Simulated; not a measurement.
# CsSnBr3: pressure series

Base system: CsSnBr3 in the cubic perovskite structure (space group Pm-3m, No. 221; a = 5.828 Å).

Cell and atoms are relaxed at each pressure.

Level of theory: DFT with r2SCAN, PAW potentials and a 500 eV plane-wave cutoff, scalar-relativistic without spin-orbit coupling.

```
pressure (GPa)  volume per atom (Å³/atom)
--------------  -------------------------
-2                                 44.634
-1                                 41.679
0                                  39.599
0.3                                39.085
0.7                                38.443
1.5                                37.301
3                                  35.551
5                                       ?
7.5                                32.049
```

Q: Fit the third-order Birch–Murnaghan form P(V) = (3B₀/2)[(V₀/V)^(7/3) − (V₀/V)^(5/3)]·[1 + (3/4)(B₀′ − 4)((V₀/V)^(2/3) − 1)] (squares taken in P) to the rows shown and predict the withheld row.

A: Least squares on the printed values gives V₀ = 39.599 Å³/atom, B₀ = 21.9 GPa, B₀′ = 4.5; this predicts 33.774 Å³/atom, and the run gives 33.761 Å³/atom, 0.013 lower.

A case with no gap was solved on a k-mesh chosen for an insulator, which is coarse for it. Load acts through the strain it causes; cell and atoms are relaxed under it. Stability against distortions was not tested. No other phases were tried under pressure. All final runs are without spin polarisation. Many cubic perovskites are stable only at high temperature; tilts and polar distortions were not tested.
